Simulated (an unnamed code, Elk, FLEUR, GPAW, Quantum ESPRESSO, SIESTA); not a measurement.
Code comparison for BaZrO3 (Pm-3m, 5 atoms in the cell)

Self-consistent single point.

```
CELL_PARAMETERS angstrom
      4.21239     0.00000     0.00000
      0.00000     4.21239     0.00000
      0.00000     0.00000     4.21239
ATOMIC_POSITIONS crystal
  Ba 0.00000 0.00000 0.00000
  Zr 0.50000 0.50000 0.50000
  O  0.50000 0.00000 0.50000
  O  0.00000 0.50000 0.50000
  O  0.50000 0.50000 0.00000
```

Shared settings, as the unnamed code writes them: kpoints.mp_grid.grid = 8 8 8; scf.occupations.method = fermi_dirac; scf.occupations.width = 0.05 eV. Potentials and cutoffs stand in the table.

```tsv
code	model	gap on the mesh (eV)	cutoff
unnamed code	PBEsol+U, PAW files made with PBE	3.829	default
Elk	PBEsol+U, all-electron FP-LAPW, Elk's shipped species files, default APW+lo basis	3.581	rgkmax 7
SIESTA	GGA PBEsol+U, numerical atomic orbitals DZP, PseudoDojo PBEsol standard norm-conserving potentials (rewritten from UPF to PSML)	3.789	grid 300 Ry
GPAW	PBEsol+U, GPAW PAW datasets PBEsol (made by gpaw-setup)	3.871	950 eV
Quantum ESPRESSO	PBEsol+U, PseudoDojo standard norm-conserving (PBESOL) pseudopotentials	3.827	85 Ry
FLEUR	PBEsol+U, all-electron FLAPW (FLEUR), scalar-relativistic valence	3.628	Kmax 4.6 1/bohr
```

Hubbard term: [{species: Zr, l: d, u_eff: 4.0}] eV.

Gaps are read on the mesh.

On the unnamed code's run: spin polarisation is off. The U value is a test value, and it acts on the formally empty 4d shell of Zr.

The spread over the programs that give each value: gap on the mesh within 0.290 eV.

SIESTA uses small atom-centred bases, whose incompleteness enters pressures, forces and empty levels differently from a plane-wave cutoff. Elk and FLEUR treat all electrons, but the usual bases taken here (sphere radii, linearisation, local orbitals, empty states) were not tested for convergence, so the values are no reference for the others. The same U acts on different projectors in each program, which moves gaps, moments and pressures. In the gap, Elk (by 0.248) and FLEUR (by 0.201) lie more than 0.12 eV from the median of the plane-wave programs.

The starting cell comes from a database of computed structures (which also holds hypothetical and non-ambient phases and stackings), without a prior relaxation at this level.

Keys are those of the unnamed code.
